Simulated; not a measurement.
Start from NbP (space group I4_1md, No. 109; a = 3.347 Å, c = 11.427 Å).

(Cell as relaxed with PBE.)

Levels (PAW): PBE (420 eV, no spin-orbit coupling); r2SCAN (500 eV, no spin-orbit coupling).

Each level relaxes its own structure.

| base | PBE | r2SCAN |
|---|---|---|
| volume per atom | 16.00 Å³ | 15.96 Å³ |
| lattice parameter a | 3.347 Å | 3.340 Å |
| band gap | zero | zero |

Modification: a hydrostatic pressure of 15 GPa.

```
quantity                 PBE  r2SCAN
-------------------  -------  ------
lattice parameter a  3.285 Å     ___
c/a ratio              3.370     ___
band gap                zero     ___
```

### Question
What does r2SCAN give?

### Answer

- lattice parameter a, r2SCAN: 3.279 Å
- c/a ratio, r2SCAN: 3.387
- band gap, r2SCAN: zero

PBE's lattice parameter a lies 0.006 Å above r2SCAN's (0.2 %); PBE's c/a ratio lies 0.017 below r2SCAN's; the two agree on the band gap. Neither level is exact; r2SCAN is the comparison here, not a measurement.

Load acts through the strain it causes; cell and atoms are relaxed under it. Stability against distortions was not tested. Competing high-pressure phases were not computed. All final runs are without spin polarisation. NbP is a Weyl semimetal, so a zero gap is expected at ambient pressure.
